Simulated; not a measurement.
Defect: Al vacancy in Al2Au (Fm-3m), neutral cell. Level of theory: PBE, PAW (plane waves to 420 eV).

Settings: 48 host sites, the relaxed PBE lattice, a 2×2×3 k-point mesh shifted by half a step, smearing 0.10 eV, spin-restricted, no image-charge correction. Energies are static. Spin-orbit coupling is left out. Forms of the defect that were not tried may lie lower.

Barriers: single points on a 3×3×5 k-point mesh shifted by half a step at the bands' geometries.

The step: one Au neighbour of the other sublattice jumps into the vacancy and becomes an antisite. Atoms about the jump, Cartesian Å from the middle of the jump, before and after:

```tsv
atom	x0	y0	z0	x1	y1	z1
Au1	-0.58	0.58	0.56	0.58	-0.58	-0.56
Al2	0.95	2.03	-0.96	0.87	1.98	-0.90
Al3	-2.03	-0.95	-0.96	-1.98	-0.87	-0.90
Al4	0.94	-0.95	2.07	0.89	-0.89	2.00
Au5	2.47	-2.47	0.56	2.49	-2.49	0.57
Au6	-0.58	-2.47	-2.48	-0.59	-2.42	-2.53
Au7	2.47	0.58	-2.48	2.42	0.59	-2.53
```

Q: Give the saddle-point geometry and the barrier.

A: 
```tsv
atom	x	y	z
Au1	0.37	-0.36	-0.35
Al2	0.98	2.08	-0.98
Al3	-2.06	-0.96	-0.98
Al4	0.99	-0.97	2.10
Au5	2.49	-2.47	0.53
Au6	-0.56	-2.43	-2.51
Au7	2.45	0.58	-2.51
```
It lies 0.94 eV above the start and 0.020 eV above the end. The saddle point's order was not checked, and it lies on a symmetry element of the cell, where a band can be held.
